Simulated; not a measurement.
# Ru (model structure, from the diamond type, Fd-3m, No. 227)

These are PBE (PAW) values and carry that method's errors.

Numerical settings: plane-wave cutoff 520 eV, 18×18×18 k mesh, Fermi–Dirac smearing 0.05 eV, no spin polarisation, scalar-relativistic PAW data made under PBE.

Cell (relaxed at this level):

```cif
data_Ru8
_chemical_formula_sum 'Ru8'
_space_group_name_H-M_alt 'Fd-3m :1'
_space_group_IT_number 227
_space_group_name_Hall 'F 4d 2 3 -1d'
_cell_length_a 5.45421
_cell_length_b 5.45421
_cell_length_c 5.45421
_cell_angle_alpha 90.000
_cell_angle_beta 90.000
_cell_angle_gamma 90.000
loop_
_atom_site_label
_atom_site_type_symbol
_atom_site_symmetry_multiplicity
_atom_site_Wyckoff_symbol
_atom_site_fract_x
_atom_site_fract_y
_atom_site_fract_z
_atom_site_occupancy
Ru1 Ru 8 b 0.50000 0.50000 0.50000 1
```
(The calculation used a cell of 2 atoms; values per cell refer to that cell.)

| Quantity | Result |
|---|---|
| bulk modulus B0 | 164 GPa |

Note: the run has no spin polarisation, so it can have missed a magnetic state; the bulk modulus is −V dP/dV from two relaxed cells at ±2 % in volume; the cell keeps the symmetry of its start, so it can be a saddle point.

Static lattice: no zero-point or thermal effects.

Cost of the cell relaxation alone, without the two cells at ±2 % in volume, on a shared machine: roughly 70 core-seconds.

A model structure was made by putting elements into a prototype or built by hand; it is no filed structure, need not be a known phase, and can be a saddle point held by its symmetry.

The program is an electronic-structure code.
